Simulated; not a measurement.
Here is the system:

End structure of the (011) surface of monoclinic ZrO2 in its 1x1 cell (cut with top plane 2 O, bottom plane 2 O), outermost plane spacing 0.16 Å in the ideal cut:

```
CELL_PARAMETERS angstrom
      5.18934     0.00000     0.00000
      0.90354     7.45598     0.00000
      0.00000     0.00000    30.00000
ATOMIC_POSITIONS crystal
  O  0.98638 0.99512 0.27273
  O  0.42378 0.37601 0.27925
  Zr 0.64479 0.58022 0.29282
  O  0.50050 0.85063 0.28461
  Zr 0.65671 0.11789 0.29484
  O  0.87125 0.33390 0.30971
  O  0.99851 0.64996 0.31228
  Zr 0.16609 0.88214 0.32682
  O  0.34010 0.13098 0.34331
  Zr 0.17631 0.40467 0.34441
  O  0.44953 0.60768 0.34967
  O  0.82079 0.01417 0.35412
  O  0.92247 0.48085 0.39691
  O  0.30452 0.87090 0.40310
  Zr 0.56715 0.07142 0.40714
  O  0.39832 0.34915 0.40893
  Zr 0.56831 0.61805 0.41912
  O  0.76756 0.82801 0.43472
  O  0.88947 0.15101 0.44108
  Zr 0.08780 0.36128 0.45803
  O  0.25870 0.62630 0.46748
  Zr 0.08591 0.90459 0.46836
  O  0.35368 0.10452 0.47272
  O  0.73683 0.50109 0.47846
  O  0.83289 0.97016 0.52154
  O  0.21604 0.36673 0.52728
  Zr 0.48381 0.56666 0.53164
  O  0.31102 0.84495 0.53252
  Zr 0.48192 0.10997 0.54197
  O  0.68025 0.32024 0.55892
  O  0.80215 0.64324 0.56528
  Zr 0.00141 0.85320 0.58088
  O  0.17139 0.12210 0.59107
  Zr 0.00257 0.39983 0.59286
  O  0.26520 0.60035 0.59691
  O  0.64725 0.99040 0.60309
  O  0.74893 0.45708 0.64588
  O  0.12019 0.86357 0.65033
  Zr 0.39341 0.06658 0.65559
  O  0.22962 0.34027 0.65669
  Zr 0.40363 0.58911 0.67318
  O  0.57120 0.82129 0.68772
  O  0.69847 0.13735 0.69029
  Zr 0.91300 0.35335 0.70516
  O  0.06922 0.62062 0.71539
  Zr 0.92492 0.89103 0.70718
  O  0.14594 0.09524 0.72075
  O  0.58333 0.47613 0.72727
```

Model: 48-atom slab, O32Zr16, 13.6 Å thick at the start, 5x4x1 mesh, Fermi-Dirac 0.025 eV, dipole correction, single point; on the structure that PBE left under its start's symmetry; no spin, no spin-orbit, no U.

Q: Give the surface energy (mean of both faces) at the level r2SCAN, at the PBE geometry.

A: 1.56 J/m^2

Q: Estimate the highest filled level below the top vacuum level that r2SCAN, at the PBE geometry returns for this input.

A: 6.31 eV

Q: Estimate the ionisation potential (bulk valence edge below the top vacuum level) that r2SCAN, at the PBE geometry returns for this input.

A: 6.33 eV

Q: Give the electron affinity (the ionisation potential less the bulk band gap) at the level r2SCAN, at the PBE geometry.

A: 2.21 eV
